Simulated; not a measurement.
Results of r²SCAN (plane waves, PAW) for rock-salt LaSe.

Run with plane-wave cutoff 560 eV, 16×16×16 k mesh, Fermi–Dirac smearing 0.05 eV, scalar-relativistic PAW data made under PBE.

Results at a series of volumes:

```json
[
 {"V (Å³/atom)": "26.761", "E − E_lowest (meV/atom)": "25.97", "P (GPa)": "5.16"},
 {"V (Å³/atom)": "27.330", "E − E_lowest (meV/atom)": "11.11", "P (GPa)": "3.24"},
 {"V (Å³/atom)": "27.899", "E − E_lowest (meV/atom)": "2.67", "P (GPa)": "1.53"},
 {"V (Å³/atom)": "28.469", "E − E_lowest (meV/atom)": "0.00", "P (GPa)": "0.00"},
 {"V (Å³/atom)": "29.038", "E − E_lowest (meV/atom)": "2.49", "P (GPa)": "-1.37"},
 {"V (Å³/atom)": "29.608", "E − E_lowest (meV/atom)": "9.59", "P (GPa)": "-2.60"},
 {"V (Å³/atom)": "30.177", "E − E_lowest (meV/atom)": "20.84", "P (GPa)": "-3.70"}
]
```

Q: Estimate the bulk modulus and its pressure derivative from these points.

A: V0 = 28.469 Å³/atom, B0 = 72.5 GPa, B′ = 4.5 (fit to the energies at full precision).

Spin–orbit coupling is not included; it can open a gap where bands touch, and shift volumes and moduli.

Computed values are for the static lattice.
